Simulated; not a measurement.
```yaml
crystal:
  lattice:
    - [4.24141, 0.00000, 0.00000]
    - [-2.12071, 3.67317, 0.00000]
    - [0.00000, 0.00000, 34.08000]
  atoms:
    - { symbol: Te, position: [0.33333, 0.66667, 0.25349] }
    - { symbol: Sb, position: [0.66667, 0.33333, 0.30386] }
    - { symbol: Te, position: [0.00000, 0.00000, 0.36199] }
    - { symbol: Sb, position: [0.33333, 0.66667, 0.42003] }
    - { symbol: Te, position: [0.66667, 0.33333, 0.47056] }
    - { symbol: Te, position: [0.66667, 0.33333, 0.58410] }
    - { symbol: In, position: [0.00000, 0.00000, 0.62655] }
    - { symbol: In, position: [0.00000, 0.00000, 0.70824] }
    - { symbol: Te, position: [0.66667, 0.33333, 0.75062] }
```

Values marked by level come from PBE+D3(BJ) (plane waves to 420 eV, PAW); HSE06 (plane waves to 420 eV, PAW). Geometries and values that name no level are of the first. No spin–orbit coupling; with elements this heavy it can move edges by tenths of an eV. Its k-point mesh 9×9×1, Fermi–Dirac width 0.01 eV. HSE06 ran on meshes of its own (6×6×1); its edges and gaps are taken over the mesh and over extra points off it, mostly where PBE has its edges. A dipole correction is on.

Question: Name the layers and their stacking, and give its binding, gap and band alignment.

Answer: InTe (1×1) on Sb2Te3 (1×1), started at antiparallel, shifted by (1/3,2/3) (facing Te atop Te, which symmetry holds and which is mostly a maximum against sliding; InTe a predicted or substrate-bound sheet, here free; layers strained to one cell).
step of the vacuum level across the stack (top less bottom): -0.04 eV
in-plane strain of InTe against the same sheet relaxed alone: -1.6 %
interaction energy of the frozen layers: -13.5 meV/Å²
interaction energy without the D3 term at this geometry: +1.4 meV/Å²
PBE gap over the mesh and listed points off it: 0.74 eV, indirect (lowest direct gap 0.93 eV)
valence and conduction edges under the vacuum level of the lower face: 4.89 and 4.15 eV
HSE06 gap at the same geometry: 1.13 eV
valence and conduction offsets, upper less lower, from the shift of the potential inside the sheets: -0.56 and +0.32 eV
pair of offsets from the separate layers' vacuum levels: -0.50 and +0.38 eV
alignment: type I (straddling)
